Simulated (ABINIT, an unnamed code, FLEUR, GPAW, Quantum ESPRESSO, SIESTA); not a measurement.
**Code comparison for TiCrB4 (P6/mmm, 6 atoms in the cell)**

Self-consistent single point.

```yaml
crystal:
  lattice:
    - [3.01633, 0.00000, 0.00000]
    - [-1.50816, 2.61222, 0.00000]
    - [0.00000, 0.00000, 6.13163]
  atoms:
    - { symbol: Ti, position: [0.00000, 0.00000, 0.50000] }
    - { symbol: Cr, position: [0.00000, 0.00000, 0.00000] }
    - { symbol: B, position: [0.33333, 0.66667, 0.75959] }
    - { symbol: B, position: [0.66667, 0.33333, 0.24041] }
    - { symbol: B, position: [0.66667, 0.33333, 0.75959] }
    - { symbol: B, position: [0.33333, 0.66667, 0.24041] }
```

Shared settings, as the unnamed code writes them: kpoints.mp_grid.grid = 5 5 2; scf.occupations.method = gaussian; scf.occupations.width = 0.136 eV. Potentials and cutoffs stand in the table.

| code | model | pressure (GPa) | largest force (eV/Å) | cutoff |
|---|---|---|---|---|
| ABINIT | LDA (PW92), norm-conserving pseudopotentials (PseudoDojo nc-sr-04 LDA standard) | -13.69 | 0.069 | 1279 eV |
| unnamed code | LDA (PW92), PAW files made with PBE | -14.05 | 0.063 | default |
| Quantum ESPRESSO | LDA (PW92), PseudoDojo standard norm-conserving (LDA) pseudopotentials | -13.68 | 0.069 | 95 Ry |
| FLEUR | LDA (Vosko-Wilk-Nusair), all-electron FLAPW (FLEUR), scalar-relativistic valence | – | 0.056 | Kmax 4 1/bohr |
| SIESTA | LDA PW92, numerical atomic orbitals TZP, PseudoDojo LDA standard norm-conserving potentials (rewritten from UPF to PSML) | -14.68 | 0.051 | grid 350 Ry |
| GPAW | LDA (Perdew-Wang 92), GPAW PAW datasets LDA (gpaw-data 1.0.1) | – | 0.044 | 950 eV |

A dash marks a value that a program does not give, or that is left out as unsure.

On the unnamed code's run: spin polarisation is off.

The spread over the programs that give each value: pressure within 1.00 GPa; largest force within 0.025 eV/Å.

SIESTA uses small atom-centred bases, whose incompleteness enters pressures, forces and empty levels differently from a plane-wave cutoff. FLEUR treats all electrons, but the usual bases taken here (sphere radii, linearisation, local orbitals, empty states) were not tested for convergence, so the values are no reference for the others. The unnamed code's pressure is given at a fixed set of plane waves, as the other plane-wave codes print theirs; with its correction for the finite basis it is -13.88 GPa. The pressure of GPAW is left out: its cutoff lies under the one at which its stress was checked.

On the base mesh (10 10 5) the same programs gave: the unnamed code pressure -14.14 GPa; Quantum ESPRESSO pressure -13.77 GPa; ABINIT pressure -13.77 GPa; SIESTA pressure -14.87 GPa. The forces depend more on the mesh: GPAW's largest force is 0.030 eV/Å on the base mesh against 0.044 eV/Å in the table, so the forces in the table are not converged in k-points.

The starting cell comes from a database of computed structures (which also holds hypothetical and non-ambient phases and stackings), without a prior relaxation at this level.

Left out of this page: Elk (not drawn, or without a comparable value).

Keys are those of the unnamed code.
